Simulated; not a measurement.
## A computed series for CaMg2Bi2: alloy series

Base system: CaMg2Bi2 (space group P-3m1, No. 164; a = 4.735 Å, c = 7.598 Å).

The other end (x = 1) is CaBe$_{2}$Bi$_{2}$ (space group P-3m1, No. 164; a hypothetical phase, not in the database extracts checked): 23.18 Å³/atom, gap 0.09 eV; this end may not be an ambient phase.

Be replaces a fraction x of Mg; each row is one arrangement (x, atoms in the cell, starting space group or random), fully relaxed.

The values are results of DFT with PBEsol, PAW potentials and a 420 eV plane-wave cutoff, no spin-orbit coupling, not measurements.

Notes on the quantities. mixing energy: to 0.01 eV only: unlike meshes or grids; against an end that may be hypothetical; bowing parameter b of this ordering: Eg = [1−x] Eg[0] + x Eg[1] − b x [1−x]; deviation of the volume from the linear: Vegard-type) interpolation.

| change | mixing energy | bowing parameter b of this ordering | deviation of the volume from the linear | density |
|---|---|---|---|---|
| base | – | – | – | 5.70 g/cm³ |
| x(Be) = 0.25, 10 atoms, Pm | +0.03 eV/atom | 0.0 eV | +0.2 % | 5.92 g/cm³ |
| x(Be) = 0.5, 10 atoms, C2/m | +0.04 eV/atom | -0.3 eV | -0.2 % | 6.21 g/cm³ |
| x(Be) = 0.75, 10 atoms, P3m1 | +0.05 eV/atom | 0.1 eV | +0.2 % | 6.47 g/cm³ |

These are small ordered cells, not random alloys; other orderings at the same x differ. Spin-orbit coupling, missing from the scalar runs, can matter with Bi. No phonon test of stability was made.
